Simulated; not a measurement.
## LaBr3 (P6₃/m, No. 176): properties by level of theory

| level (code) | equilibrium lattice constant a (Å) | c axis length (Å) |
|---|---|---|
| BLYP | 8.497 | 4.504 |
| PBE-D3(BJ) | 7.936 | 4.492 |
| PBE-D4 | ? | 4.495 |
| r²SCAN+SOC | 8.075 | 4.513 |

Problem. Fill in the missing entries.

Solution. 
- PBE-D4, equilibrium lattice constant a (Å): 7.951

Caveats: BLYP's cell volume is over a tenth larger than the published one. This is the level's own overestimate, as it was run without a dispersion correction. The program's density-functional and Hartree–Fock values are scalar-relativistic unless marked +SOC, with PAW data made under PBE.

The computed numbers hold no vibrational or temperature effects.
